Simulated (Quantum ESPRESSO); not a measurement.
# Sensitivity of a calculation on I (Im-3m, 1 atom in the cell) to its settings

```yaml
crystal:
  lattice:
    - [-2.09627, 2.09627, 2.09627]
    - [2.09627, -2.09627, 2.09627]
    - [2.09627, 2.09627, -2.09627]
  atoms:
    - { symbol: I, position: [0.00000, 0.00000, 0.00000] }
```

Base run A: LDA (PZ), GBRV 1.5 ultrasoft (LDA) pseudopotentials in Quantum ESPRESSO, self-consistent single point.

Its settings: ecutwfc = 40 Ry; ecutrho = 200 Ry; occupations = smearing; smearing = methfessel-paxton; degauss = 0.019992 Ry; potentials = {I: i_lda_v1.uspp.F.UPF}; K_POINTS = automatic 15 15 15 0 0 0; conv_thr = 1e-10 Ry; mixing_beta = 0.7.

The starting cell comes from a database of computed structures (which also holds hypothetical and non-ambient phases and stackings), without a prior relaxation at this level. Body-centred cubic iodine is a hypothetical metallic phase (the monatomic phases found under pressure are body-centred orthorhombic, body-centred tetragonal and face-centred cubic); at ambient pressure iodine is a molecular crystal of I₂. Its lattice was rescaled by a random factor within 2.5 % of one. In the base run, with a pressure of about -4 GPa the cell is away from its equilibrium volume at this level.

ΔF is the free energy per atom less that of run A. A dash stands where there is no value to compare (another energy zero or no entropy term, no result, no spin, no clean gap, or a mesh too coarse for one). Total energies depend on the potentials, the functional and any Hubbard or dispersion term, so they are compared only between runs that share all of them.

```csv
run,change,ΔF (meV/atom),pressure (GPa),k-points
A,base,0.00,-3.88,120
B,K_POINTS: automatic 15 15 15 0 0 0 → automatic 27 27 27 0 0 0,0.82,-3.86,560
C,degauss: 0.019992 Ry → 0.000734986 Ry,2.4,-3.93,120
D,ecutrho: 200 Ry → 480 Ry,-0.06,-3.88,120
E,K_POINTS: automatic 15 15 15 0 0 0 → automatic 11 11 11 1 1 1,-1.20,-3.92,56
F,"ecutwfc: 40 Ry → 70 Ry; ecutrho: 200 Ry → default; pseudopotentials: {I: i_lda_v1.uspp.F.UPF} → {I: I.upf}; noncolin: default → true; lspinorb: default → true; input_dft: default → pz [LDA (PZ) on potentials made for PBE, spin-orbit coupling]",–,-2.97,120
G,degauss: 0.019992 Ry → 0.0147 Ry,0.90,-3.90,120
H,nbnd: default → 36,0.00,-3.88,120
I,ecutwfc: 40 Ry → 35 Ry; ecutrho: 200 Ry → 280 Ry; pseudopotentials: {I: i_lda_v1.uspp.F.UPF} → {I: I.pbe-n-kjpaw_psl.0.2.UPF}; input_dft: default → rvv10 [rVV10],–,-0.55,120
J,diagonalization: default → rmm-davidson,0.00,-3.88,120
K,mixing_ndim: default → 16,0.00,-3.88,120
```

Run C against A: The free energy goes up by 2.4 meV/atom and the pressure moves little (-3.88 to -3.93 GPa). So narrow a smearing needs a denser k-mesh in a metal, and the mesh was left at 15 15 15, so much of this change may be sampling error.

Run E against A: The free energy falls by 1.2 meV/atom and the pressure hardly changes (-3.88 to -3.92 GPa).

Run I against A: The pressure goes from -3.88 to -0.55 GPa.
